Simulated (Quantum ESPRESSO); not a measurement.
A self-consistent single point of ZnPd₂ (P4/mmm, 6 atoms in the cell) with Quantum ESPRESSO

Method of the run: LDA (PZ), GBRV 1.5 ultrasoft (LDA) pseudopotentials (plane waves; Quantum ESPRESSO).

Input as run:

```fortran
&CONTROL
   calculation = 'scf',
   prefix = 'ZnPd2',
   outdir = './work',
   pseudo_dir = './',
   tprnfor = .true.,
   tstress = .true.,
/
&SYSTEM
   ibrav = 0,
   nat = 6,
   ntyp = 2,
   ecutwfc = 50,
   ecutrho = 400,
   occupations = 'smearing',
   smearing = 'gaussian',
   degauss = 0.0036749,
/
&ELECTRONS
   conv_thr = 1.0d-10,
/
ATOMIC_SPECIES
Zn    65.3800  zn_lda_v1.uspp.F.UPF
Pd   106.4200  pd_lda_v1.4.uspp.F.UPF
ATOMIC_POSITIONS {crystal}
Zn    0.5000000000    0.5000000000    0.3363700000
Zn    0.5000000000    0.5000000000    0.6636300000
Pd    0.0000000000    0.0000000000    0.8151800000
Pd    0.0000000000    0.0000000000    0.1848200000
Pd    0.0000000000    0.0000000000    0.5000000000
Pd    0.5000000000    0.5000000000    0.0000000000
K_POINTS {automatic}
8 8 2  1 1 1
CELL_PARAMETERS {angstrom}
   2.8900500000     0.0000000000     0.0000000000
   0.0000000000     2.8900500000     0.0000000000
   0.0000000000     0.0000000000    10.2918300000
```

Output (repeated stretches shortened):

```
     Message from routine setup:
     using ibrav=0 with symmetry is DISCOURAGED, use correct ibrav instead
     G-vector sticks info
     --------------------
     sticks:   dense  smooth     PW     G-vecs:    dense   smooth      PW
     Sum         949     481    145                78359    27799    4657

     bravais-lattice index     =            0
     lattice parameter (alat)  =       5.4614  a.u.
     unit-cell volume          =     580.0961 (a.u.)^3
     number of atoms/cell      =            6
     number of atomic types    =            2
     number of electrons       =       104.00
     number of Kohn-Sham states=           62
     kinetic-energy cutoff     =      50.0000  Ry
     charge density cutoff     =     400.0000  Ry
     scf convergence threshold =      1.0E-10
     mixing beta               =       0.7000
     number of iterations used =            8  plain     mixing
     Exchange-correlation=  SLA  PZ   NOGX NOGC
                           (   1   1   0   0   0   0   0)

     crystal axes: (cart. coord. in units of alat)
               a(1) = (   1.000000   0.000000   0.000000 )
               a(2) = (   0.000000   1.000000   0.000000 )
               a(3) = (   0.000000   0.000000   3.561125 )

     reciprocal axes: (cart. coord. in units 2 pi/alat)
               b(1) = (  1.000000  0.000000  0.000000 )
               b(2) = (  0.000000  1.000000  0.000000 )
               b(3) = (  0.000000  0.000000  0.280810 )

     ./zn_lda_v1.uspp.F.UPF
     Pseudo is Ultrasoft, Zval = 20.0
     Using radial grid of  943 points,  6 beta functions with:
     Q(r) pseudized with  8 coefficients,  rinner =    1.100   1.100   1.100
                                                       1.100   1.100

     ./pd_lda_v1.4.uspp.F.UPF
     Pseudo is Ultrasoft + core correction, Zval = 16.0
     Using radial grid of  887 points,  6 beta functions with:
     Q(r) pseudized with  8 coefficients,  rinner =    1.130   1.130   1.130
                                                       1.130   1.130

     atomic species   valence    mass     pseudopotential
     Zn               20.00    65.38000     Zn( 1.00)
     Pd               16.00   106.42000     Pd( 1.00)

     16 Sym. Ops., with inversion, found

   Cartesian axes

     site n.     atom                  positions (alat units)
         1        Zn     tau(   1) = (   0.5000000   0.5000000   1.1978557  )
         2        Zn     tau(   2) = (   0.5000000   0.5000000   2.3632695  )
         3        Pd     tau(   3) = (   0.0000000   0.0000000   2.9029581  )
         4        Pd     tau(   4) = (   0.0000000   0.0000000   0.6581672  )
         5        Pd     tau(   5) = (   0.0000000   0.0000000   1.7805626  )
         6        Pd     tau(   6) = (   0.5000000   0.5000000   0.0000000  )

     number of k points=    10  Gaussian smearing, width (Ry)=  0.0037
                       cart. coord. in units 2pi/alat
        k(    1) = (   0.0625000   0.0625000   0.0702025), wk =   0.1250000
        k(    2) = (   0.0625000   0.1875000   0.0702025), wk =   0.2500000
        k(    3) = (   0.0625000   0.3125000   0.0702025), wk =   0.2500000
   [... 7 lines left out ...]

     Dense  grid:    78359 G-vectors     FFT dimensions: (  36,  36, 125)

     Smooth grid:    27799 G-vectors     FFT dimensions: (  25,  25,  90)

     Initial potential from superposition of free atoms

     starting charge     101.9998, renormalised to     104.0000

     negative rho (up, down):  2.888E-01 0.000E+00

     Self-consistent Calculation

     iteration #  1     ecut=    50.00 Ry     beta= 0.70
     Davidson diagonalization with overlap
     ethr =  1.00E-02,  avg # of iterations =  3.5

     negative rho (up, down):  2.940E-01 0.000E+00

     total energy              =   -1679.66228540 Ry
     estimated scf accuracy    <      47.13672761 Ry

     iteration #  2     ecut=    50.00 Ry     beta= 0.70
     Davidson diagonalization with overlap
     ethr =  1.00E-02,  avg # of iterations =  8.7

     negative rho (up, down):  2.653E-01 0.000E+00

     total energy              =   -1619.40770460 Ry
     estimated scf accuracy    <    1940.77193482 Ry

     iteration #  3     ecut=    50.00 Ry     beta= 0.70
     Davidson diagonalization with overlap
     ethr =  1.00E-02,  avg # of iterations =  8.6

     negative rho (up, down):  2.818E-01 0.000E+00

     total energy              =   -1716.19735236 Ry
     estimated scf accuracy    <      22.70103800 Ry

   [... 11 blocks of this kind left out ...]

     iteration # 15     ecut=    50.00 Ry     beta= 0.70
     Davidson diagonalization with overlap
     ethr =  3.99E-12,  avg # of iterations =  2.0

     negative rho (up, down):  2.953E-01 0.000E+00

     total energy              =   -1717.86206936 Ry
     estimated scf accuracy    <          1.7E-10 Ry

     iteration # 16     ecut=    50.00 Ry     beta= 0.70
     Davidson diagonalization with overlap
     ethr =  1.63E-13,  avg # of iterations =  2.0

     negative rho (up, down):  2.953E-01 0.000E+00

     End of self-consistent calculation

          k = 0.0625 0.0625 0.0702 (  3461 PWs)   bands (ev):

  -107.6986-107.6986 -62.3251 -62.3250 -62.3250 -62.3250 -62.3124 -62.3121
   -32.8928 -32.7860 -32.7857 -32.5501 -32.5275 -32.4366 -32.4349 -32.4303
   -32.4282 -32.1116 -32.0934 -32.0932   8.4274   9.4095   9.8215   9.9016
   [... 5 lines left out ...]

          k = 0.0625 0.1875 0.0702 (  3448 PWs)   bands (ev):

  -107.6985-107.6985 -62.3269 -62.3268 -62.3249 -62.3248 -62.3123 -62.3119
   -32.8893 -32.8219 -32.7829 -32.5413 -32.5310 -32.4707 -32.4691 -32.4309
   -32.4259 -32.1237 -32.1086 -32.0926   8.9919   9.7118   9.9353  10.0439
   [... 5 lines left out ...]

   [... 8 blocks of this kind left out ...]

     the Fermi energy is    17.2479 ev

!    total energy              =   -1717.86206936 Ry
     estimated scf accuracy    <          2.1E-12 Ry
     smearing contrib. (-TS)   =      -0.00027074 Ry
     internal energy E=F+TS    =   -1717.86179862 Ry

     The total energy is F=E-TS. E is the sum of the following terms:
     one-electron contribution =    -933.77951785 Ry
     hartree contribution      =     539.50663992 Ry
     xc contribution           =    -207.79194127 Ry
     ewald contribution        =   -1115.79697943 Ry

     convergence has been achieved in  16 iterations

     negative rho (up, down):  2.953E-01 0.000E+00

     Forces acting on atoms (cartesian axes, Ry/au):

     atom    1 type  1   force =     0.00000000    0.00000000    0.00327041
     atom    2 type  1   force =     0.00000000    0.00000000   -0.00327041
     atom    3 type  2   force =     0.00000000    0.00000000    0.00157651
     atom    4 type  2   force =     0.00000000    0.00000000   -0.00157651
     atom    5 type  2   force =     0.00000000    0.00000000    0.00000000
     atom    6 type  2   force =     0.00000000    0.00000000    0.00000000

     Total force =     0.005134     Total SCF correction =     0.000011

     negative rho (up, down):  2.953E-01 0.000E+00
          total   stress  (Ry/bohr**3)                   (kbar)     P=      -94.75
  -0.00063911   0.00000000   0.00000000          -94.02        0.00        0.00
   0.00000000  -0.00063911   0.00000000            0.00      -94.02        0.00
   0.00000000   0.00000000  -0.00065414            0.00        0.00      -96.23

   JOB DONE.
```

The run converged in 16 iterations.

The starting cell comes from a database of computed structures (which also holds hypothetical and non-ambient phases and stackings), without a prior relaxation at this level. Spin polarisation is off. With a pressure of about -9 GPa the cell is away from its equilibrium volume at this level.

Cost on one core of a shared machine: roughly 70 s.
